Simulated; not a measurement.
An input for fcc Al (0 0 1) on germanium (0 0 1) (film strained to the substrate, faces as cut):

Input:
```yaml
crystal:
  lattice:
    - [4.072935, 0.0, -0.038815281]
    - [0.0, 4.072935, -0.012700596]
    - [-1.312546947, -1.114678728, 29.672369018]
  atoms:
    - { symbol: Ge, position: [-0.093256521, 0.01987669, 0.080556502] }
    - { symbol: Ge, position: [0.385093416, 0.006956139, 0.030085523] }
    - { symbol: Ge, position: [0.504757572, 0.546520261, 0.17663053] }
    - { symbol: Ge, position: [-0.021173472, 0.533815257, 0.127986165] }
    - { symbol: Ge, position: [0.072501162, 0.063826119, 0.273495997] }
    - { symbol: Ge, position: [0.552532142, 0.059720897, 0.224859836] }
    - { symbol: Ge, position: [0.595865534, 0.572271298, 0.370606494] }
    - { symbol: Ge, position: [0.079814387, 0.57626274, 0.322020286] }
    - { symbol: Ge, position: [0.113502723, 0.127648861, 0.467180728] }
    - { symbol: Ge, position: [0.597986164, 0.087105699, 0.41893888] }
    - { symbol: Ge, position: [0.640536389, 0.803701558, 0.564935703] }
    - { symbol: Ge, position: [0.124792724, 0.651180135, 0.515962122] }
    - { symbol: Al, position: [0.174363605, 0.414260599, 0.693025347] }
    - { symbol: Al, position: [0.679876463, 0.902341151, 0.696808063] }
    - { symbol: Al, position: [0.654529029, 0.352331083, 0.621618464] }
    - { symbol: Al, position: [0.158725567, 0.886621078, 0.629908902] }
    - { symbol: Al, position: [0.227522321, 0.453660023, 0.831996688] }
    - { symbol: Al, position: [0.737011937, 0.946627667, 0.828557463] }
    - { symbol: Al, position: [0.700201822, 0.423144605, 0.761905655] }
    - { symbol: Al, position: [0.206817421, 0.933408643, 0.763059457] }
    - { symbol: Al, position: [0.316794354, 0.491463492, 0.976072921] }
    - { symbol: Al, position: [0.824394474, 0.988038949, 0.961820213] }
    - { symbol: Al, position: [0.765291105, 0.47033097, 0.899125582] }
    - { symbol: Al, position: [0.285077508, 0.972443883, 0.897073889] }
basis:
  ecutwfc: 420
  ecutrho_ratio: 4
  xc_grid: 2
kpoints:
  mp_grid: { grid: [8, 8, 1] }
hamiltonian:
  xc: pbe
  dispersion: none
  pseudopotentials: { kind: paw }
scf:
  n_extra_bands: 31
  occupations: { method: fermi_dirac, width: 0.05 }
output:
  forces: true
  stress: true
  eigenstates:
    kpoints:
      - [0, 0, 0]
      - [0.5, 0, 0]
      - [0, 0.5, 0]
      - [0.5, 0.5, 0]
    e_range: [-3.5, 3.5]
    localisation: true
relax:
  f_tol: 0.04
  max_steps: 70
  cell: { fix: [a, b, gamma], stress_tol: 0.3 }
```

Level of theory: PBE (plane waves to 420 eV, PAW). No spin–orbit coupling; the runs are not spin-polarised. Its k-point mesh 8×8×1, Fermi–Dirac width 0.05 eV.

Task: What does the end of the output print (band table and long remarks left out, numbers rounded to eight decimals)?

Result: 
```
SCF converged after 8 iterations
Free energy (F): -57988.603614 eV
Harris-Foulkes:  -57988.603614 eV  (|F-HF|=1.74e-9)
Internal energy: -57988.548162 eV  (E = F + TS)
E sigma→0 (E₀):  -57988.575888 eV
Entropy (-TS):   -0.055452 eV (-2.310 meV/atom)
Fermi energy:    7.669384 eV
--- Per-component energies (eV) ---
  E_band       = -1801.500830
  E_kinetic    = 1597.286694
  E_local      = -94251.475959  (includes V_loc(G=0)·N_el)
  E_nonlocal   = 5137.924048
  E_hartree    = 45307.402440
  E_xc         = -1377.601436
  E_vxc        = -1114.516435  (∫ρ·V_xc dr)
  E_paw        = -29838.837687  (= ΣΔE_a)
  E_vpaw       = -3785.513264  (= ΣTr[D̂ρ^β])
  E_aug_tail   = 0.003860  (compensation charges beyond the density's cutoff)
  E_ewald      = 15436.749879
  E_smearing   = -0.055452  (= −TS)
  E_closure    = 0.000000  (closes the sum)
  Σ components = -57988.603614   (vs F -57988.603614, Δ=0.00e0)
--- Forces (eV/Å), atoms counted from 1 ---
  atom   1  Ge    -0.00601871     0.00083919    -0.00044785
  atom   2  Ge     0.01071701    -0.00066193     0.00322106
  atom   3  Ge     0.00008443     0.00301205    -0.00014098
  atom   4  Ge    -0.00033617     0.00125631    -0.00071366
  atom   5  Ge     0.00054711     0.00260916     0.00039584
  atom   6  Ge    -0.00352410    -0.00008864    -0.00007891
  atom   7  Ge    -0.00150398     0.00150282     0.00028868
  atom   8  Ge    -0.00171388     0.00019505     0.00025904
  atom   9  Ge    -0.00036758     0.00180025     0.00062691
  atom  10  Ge    -0.00204815     0.00226178     0.00149998
  atom  11  Ge     0.00302446    -0.00104119    -0.00175935
  atom  12  Ge    -0.00213785     0.00062754    -0.00054433
  atom  13  Al     0.00086483    -0.00487495     0.00053869
  atom  14  Al    -0.00265901    -0.00081048     0.00097825
  atom  15  Al    -0.00062263    -0.00142736    -0.00133276
  atom  16  Al     0.00357591    -0.00068193    -0.00031294
  atom  17  Al     0.00206208    -0.00110081    -0.00140703
  atom  18  Al    -0.00025959     0.00159152     0.00122613
  atom  19  Al     0.00252660     0.00067586     0.00282735
  atom  20  Al    -0.00015465     0.00088790    -0.00170018
  atom  21  Al     0.00253361    -0.00035794     0.00018782
  atom  22  Al    -0.00101522    -0.00080078     0.00122156
  atom  23  Al    -0.00218775    -0.00411924    -0.00134750
  atom  24  Al    -0.00138616    -0.00129440    -0.00347824
  max |Σ_I F_I| component: 7.60e-6 eV/Å
--- Stress (GPa, compression-positive) ---
       -0.979865       0.002529       0.013460
        0.002529      -0.732558       0.009195
        0.013460       0.009195       0.007904
  P = ⅓ Tr σ = -0.5682 GPa (-5.682 kbar)
--- Relaxed structure (5 steps of the walk, 5 accepted, 1 SCFs on fresh bases) ---
  F+E_penalty+E_count = -57988.60361402 eV   max|allowed force component| = 1.072e-2 eV/Å   (the final SCF, on the basis selected at the relaxed cell)
  cell:  # Å, volume = 495.1563 Å³
    - [4.07288309, -5.00534172e-5, -0.04392577]
    - [-0.00055227, 4.07240248, -0.06707122]
    - [-1.34764972, -1.50977238, 29.89251944]
  atoms:
    - { symbol: Ge, position: [-0.08371021, 0.02796361, 0.07943647] }
    - { symbol: Ge, position: [0.39325566, 0.00303879, 0.02653294] }
    - { symbol: Ge, position: [0.46358298, 0.57452872, 0.17656811] }
    - { symbol: Ge, position: [-0.05634631, 0.55159917, 0.12814488] }
    - { symbol: Ge, position: [0.00381608, 0.12167816, 0.27311472] }
    - { symbol: Ge, position: [0.48404612, 0.09815715, 0.22482037] }
    - { symbol: Ge, position: [0.54344549, 0.66926499, 0.36966987] }
    - { symbol: Ge, position: [0.02372107, 0.64555209, 0.32137135] }
    - { symbol: Ge, position: [0.08290345, 0.21697397, 0.46635910] }
    - { symbol: Ge, position: [0.56323169, 0.19304564, 0.41792515] }
    - { symbol: Ge, position: [0.62969639, 0.77123569, 0.56798944] }
    - { symbol: Ge, position: [0.10774461, 0.74108412, 0.51508398] }
    - { symbol: Al, position: [0.20622557, 0.33790637, 0.69432247] }
    - { symbol: Al, position: [0.70606216, 0.83891440, 0.69699875] }
    - { symbol: Al, position: [0.66999810, 0.30085737, 0.62530779] }
    - { symbol: Al, position: [0.16984490, 0.80579923, 0.63118655] }
    - { symbol: Al, position: [0.27845122, 0.40662635, 0.83103435] }
    - { symbol: Al, position: [0.77937872, 0.90653853, 0.83163391] }
    - { symbol: Al, position: [0.74235463, 0.37188592, 0.76349109] }
    - { symbol: Al, position: [0.24184976, 0.87174530, 0.76290742] }
    - { symbol: Al, position: [0.35118476, 0.47522900, 0.96923188] }
    - { symbol: Al, position: [0.85163625, 0.97227584, 0.96332756] }
    - { symbol: Al, position: [0.81536011, 0.44164391, 0.90021765] }
    - { symbol: Al, position: [0.31582463, 0.94001349, 0.89755562] }
```

Cost: about 20 core-minutes (a rough figure).
